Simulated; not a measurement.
**Response to strain in CdSiP2**

Take CdSiP2 in the chalcopyrite structure (space group I-42d, No. 122; a = 5.724 Å, c = 10.582 Å) as the base. Axes: x, y, z lie along a, b, c of the conventional cell.

Strains are applied to the cell and any free atomic positions relax; under biaxial strain the out-of-plane vector relaxes too; under stress the whole cell relaxes.

Levels (PAW): PBE (420 eV, no SOC); PBEsol (420 eV, no spin-orbit coupling).

The base cell above is that of PBE; each level relaxes its own structures.

Notes on the quantities. energy relative to the base: free energy F.

```tsv
case	energy relative to the base, PBE	energy relative to the base, PBEsol
biaxial strain +0.81 %, plane normal [001], relaxed out of plane	+0.9 meV/atom	+0.9 meV/atom
isotropic strain −2.31 %	+26 meV/atom	+28 meV/atom
isotropic strain +1.80 %	+14 meV/atom	+15 meV/atom
uniaxial strain ε_xx = −1.40 %	+1.5 meV/atom	+1.6 meV/atom
tensor shear ε_xz = +2.04 %	+6.0 meV/atom	+5.9 meV/atom
strain tensor (xx, yy, zz, yz, xz, xy) = (+1.30, −0.59, −0.20, −1.07, −1.01, +0.15) %	+4.1 meV/atom	+4.0 meV/atom
tensor shear ε_yz = −2.13 %	+6.5 meV/atom	+6.4 meV/atom
uniaxial stress, 5 GPa compression along z	+58 meV/atom	+64 meV/atom
```

The two levels differ by at most about 5.8 meV/atom. They put the cases in the same order.

Beyond what the load breaks, stability against distortions was not tested.
